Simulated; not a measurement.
Results of PBE0 (plane waves, PAW) for MoSe2 (R3m, No. 160, 3 atoms in the cell; start mp-7581; a measured phase of this formula has another space group).

Input file:

Input:
```yaml
crystal:
  lattice:
    - [1.635916901, 0.9444970632, 6.5664447174]
    - [-1.635916901, 0.9444970632, 6.5664447174]
    - [0.0, -1.8889941263, 6.5664447174]
  atoms:
    - { symbol: Mo, position: [0.6667983388, 0.6667983388, 0.6667983388] }
    - { symbol: Se, position: [0.4178429046, 0.4178429046, 0.4178429046] }
    - { symbol: Se, position: [0.2490287566, 0.2490287566, 0.2490287566] }
basis:
  ecutwfc: 460
  ecutrho_ratio: 4
  xc_grid: 2
kpoints:
  mp_grid: { grid: [10, 10, 10] }
  band_path: { path: [[0, 0, 0], [0, 0.183201, -0.183201]], npoints: 1 }
hamiltonian:
  xc: pbe0
  dispersion: none
  pseudopotentials: { paw: { folder: ./paw }, kind: paw }
scf:
  occupations: { method: fermi_dirac, width: 0.01 }
  convergence: { dr2_threshold: 0.0000000003 }
output:
  forces: true
  stress: true
  eigenvalues: true
  write_bands: true
```

Excerpt of the program's output:

```
WARN output.stress: scf.exx.energy_threshold = 1e-6 eV is looser than the 3e-8 eV advised for a stress under a hybrid functional (1e-8 eV for each atom of the …
Crystal: 3 atoms, lattice volume = 60.876 Å³
Basis set: ecut = 460 eV, 1379 PW (Γ), FFT grids on a1−a3, a2−a3, a3, exchange–correlation on 48×48×96 points (8 copies of the dense FFT grid, shifted against one another)
Bands: 28, of which v1, the nominal top of the filled ones, is band 23 counted from 1 (22 counted from 0)
Symmetry: 6 space group operations
Space group: R3m (ITA 160), of the structure as read, at distance tolerance 3.9e-5 Å
k-points: 116 of 1000 (time reversal used)
Initial density: superposition of atomic densities (chi_scale 0.1, normalization cell, long waves kept (reshape's long-wave potential 0.09 eV rms))
Functional: x = pbe(κ = 0.804, μ = 0.2195149727645171), c = pbe(β = 0.06672455060314922), warm-up for x = 0.75 pbe(κ = 0.804, μ = 0.2195149727645171) + 0.25 exact, c = pbe(β = 0.06672455060314922)
SCF iter   1: F=—  HF=-15896.859027 eV  |F-HF|=—  |Δ(HF+E_count)|=         —  Δρ=4.15e-2  dr2=2.81e0
SCF iter   2: F=—  HF=-15897.182637 eV  |F-HF|=—  |Δ(HF+E_count)|=   3.24e-1  Δρ=5.58e-2  dr2=7.01e0
  ...
Crystal: 3 atoms, lattice volume = 60.876 Å³
Initial density: handed on by an earlier stage of this run
Functional: x = 0.75 pbe(κ = 0.804, μ = 0.2195149727645171) + 0.25 exact, c = pbe(β = 0.06672455060314922)
Crystal: 3 atoms, lattice volume = 60.876 Å³
Crystal: 3 atoms, lattice volume = 60.876 Å³
SCF iter   3: F=—  HF=-15900.668138 eV  |F-HF|=—  |Δ(HF+E_count)|=  1.78e-10  Δρ=7.58e-7  dr2=4.69e-10
SCF iter   4: F=-15900.668138 eV  HF=-15900.668138 eV  |F-HF|=1.53e-10  |Δ(HF+E_count)|=  7.46e-11  Δρ=3.91e-7  dr2=1.80e-10
SCF 4 converged in 4 iterations: F = -15900.668138 eV  dr2 = 1.80e-10
Free energy (F): -15900.668138 eV
Internal energy: -15900.668138 eV  (E = F + TS)
E sigma→0 (E₀):  -15900.668138 eV
Fermi energy:    12.268805 eV
--- Stress (GPa, compression-positive) ---
        0.496185       0.000000       0.000000
        0.000000       0.496185      -0.000000
        0.000000      -0.000000      -0.339224
  P = ⅓ Tr σ = 0.2177 GPa (2.177 kbar)
```

The PAW data were made under PBE.

Note: cell and atoms aren't relaxed at this level (pressure 0.2 GPa). Note: the cell has widely spaced layers and the level no dispersion term, so their spacing and the moduli can rest on weak binding.

A start named mp-… is a Materials Project structure, which need not be a measured phase.
